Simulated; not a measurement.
Cells marked so need not be the phases stable at ambient conditions, and some may be hypothetical.

The gap is the functional's own, uncorrected, and κ follows it; spin-orbit coupling is left out. Mid-gap values are interpolated between the computed energies.

A. Cs2Pd(IBr2)2 (I4/mmm, not sure to be the ambient phase, 9 atoms a cell, 38.4 Å³ an atom, -2 GPa at this level), along the normal of (101)
B. TlInSe2 (I4/mcm, not sure to be the ambient phase, 8 atoms a cell, 27.7 Å³ an atom), along the normal of (101)
C. SrLi₂Ta₂O₇ (I4/mmm, not sure to be the ambient phase, 12 atoms a cell, 11.7 Å³ an atom), along the normal of (100)

Task: Order them by mid-gap decay constant of the slowest evanescent state (lowest first) at the level PBEsol run with an electronic-structure code.

Result: A (0.10 1/Å), B (0.15 1/Å), C (0.24 1/Å)
